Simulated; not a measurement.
Start of a relaxation of bcc W (1 1 0) on silicon (1 1 0) (film strained to the substrate, faces as cut), prepared with a machine-learned potential:

```
CELL_PARAMETERS angstrom
      7.73575     0.00000    -0.03011
      0.00000     5.47000    -0.01057
      0.86830     1.31667    24.49166
ATOMIC_POSITIONS crystal
  Si 0.61582 0.44802 0.12039
  Si 0.11225 0.45586 0.11901
  Si 0.86613 0.18736 0.11185
  Si 0.36180 0.21622 0.12608
  Si 0.89496 0.90513 0.03764
  Si 0.38271 0.06299 0.04051
  Si 0.19750 0.70442 0.04086
  Si 0.59484 0.67952 0.03734
  Si 0.09664 0.41991 0.27769
  Si 0.59906 0.42007 0.27779
  Si 0.34780 0.17093 0.27807
  Si 0.84793 0.16983 0.27715
  Si 0.35480 0.93174 0.20057
  Si 0.85566 0.94064 0.19700
  Si 0.60783 0.68662 0.19866
  Si 0.10276 0.68680 0.19860
  Si 0.58633 0.38372 0.43556
  Si 0.08261 0.38481 0.43562
  Si 0.83461 0.13111 0.43634
  Si 0.33442 0.13826 0.43395
  Si 0.84106 0.90278 0.35666
  Si 0.34094 0.90198 0.35623
  Si 0.08999 0.65306 0.35654
  Si 0.59196 0.65286 0.35660
  Si 0.11298 0.31794 0.59189
  Si 0.54100 0.38512 0.59773
  Si 0.34598 0.01747 0.59329
  Si 0.82676 0.15052 0.59389
  Si 0.32986 0.85225 0.50863
  Si 0.82897 0.87306 0.51840
  Si 0.58052 0.61533 0.51467
  Si 0.08012 0.60907 0.51591
  W  0.30923 0.26772 0.67700
  W  0.96880 0.43771 0.67964
  W  0.31104 0.74698 0.67929
  W  0.98581 0.93881 0.67446
  W  0.63526 0.07901 0.67761
  W  0.64710 0.59181 0.68040
  W  0.13250 0.57282 0.77095
  W  0.80445 0.74410 0.77086
  W  0.13505 0.07287 0.76983
  W  0.79932 0.23578 0.76949
  W  0.46740 0.40238 0.77158
  W  0.46640 0.90219 0.77101
  W  0.96149 0.89099 0.86474
  W  0.62477 0.05429 0.86526
  W  0.95531 0.38044 0.86387
  W  0.62308 0.54751 0.86350
  W  0.28850 0.71599 0.86428
  W  0.29078 0.22003 0.86657
  W  0.77645 0.19420 0.95836
  W  0.45314 0.37845 0.96301
  W  0.78533 0.69523 0.95318
  W  0.44331 0.86172 0.95346
  W  0.12068 0.04228 0.96308
  W  0.10731 0.52952 0.95448
```

These are PBE (plane waves to 420 eV, PAW) values and carry that method's errors. Spin–orbit coupling is left out; the runs are not spin-polarised. Its k-point mesh 4×5×1, Fermi–Dirac width 0.05 eV.

Held fixed: cell quantities a, b, gamma; free forces relaxed under 0.04 eV/Å.

Question: What does it relax into, and how much energy is released?

Answer: The energy falls by 2.801 eV, and the end has space group P1.

```
CELL_PARAMETERS angstrom
      7.73563     0.00008    -0.05154
      0.00032     5.46978     0.05058
      0.80129     1.59083    24.70223
ATOMIC_POSITIONS crystal
  Si 0.59551 0.44118 0.12263
  Si 0.08911 0.45514 0.12380
  Si 0.84486 0.19246 0.12403
  Si 0.33931 0.20869 0.12241
  Si 0.89241 0.02322 0.03957
  Si 0.34997 0.13412 0.03068
  Si 0.05705 0.68069 0.03948
  Si 0.60001 0.57867 0.03089
  Si 0.08009 0.39467 0.27874
  Si 0.57910 0.40018 0.27765
  Si 0.33101 0.14686 0.27708
  Si 0.82809 0.14993 0.27930
  Si 0.33443 0.92119 0.19863
  Si 0.83727 0.92216 0.20206
  Si 0.58772 0.67768 0.19902
  Si 0.08425 0.67401 0.20168
  Si 0.56499 0.34225 0.43552
  Si 0.06843 0.34594 0.43287
  Si 0.81827 0.09876 0.43589
  Si 0.31541 0.09775 0.43248
  Si 0.82169 0.87305 0.35745
  Si 0.32462 0.87004 0.35524
  Si 0.07264 0.62525 0.35580
  Si 0.57359 0.61977 0.35690
  Si 0.09599 0.33888 0.59504
  Si 0.55256 0.44149 0.60367
  Si 0.26095 0.99660 0.59496
  Si 0.80247 0.88636 0.60383
  Si 0.30779 0.82733 0.51051
  Si 0.81330 0.81139 0.51214
  Si 0.55715 0.57872 0.51191
  Si 0.06345 0.56474 0.51076
  W  0.33474 0.29659 0.67766
  W  0.00006 0.48760 0.68106
  W  0.34192 0.78960 0.68105
  W  0.00806 0.98294 0.67760
  W  0.67152 0.13944 0.67928
  W  0.67092 0.63799 0.68267
  W  0.16382 0.60862 0.77125
  W  0.83170 0.77947 0.77224
  W  0.16314 0.10882 0.77096
  W  0.83025 0.27615 0.77171
  W  0.49619 0.43759 0.77206
  W  0.49700 0.94098 0.77149
  W  0.98981 0.91111 0.86357
  W  0.65601 0.07880 0.86305
  W  0.98910 0.41128 0.86329
  W  0.65680 0.58221 0.86248
  W  0.32274 0.74371 0.86282
  W  0.32128 0.24040 0.86228
  W  0.81097 0.23038 0.95353
  W  0.48208 0.38204 0.95187
  W  0.81822 0.72334 0.95689
  W  0.48146 0.88050 0.95525
  W  0.14495 0.03702 0.95691
  W  0.15288 0.53245 0.95344
```
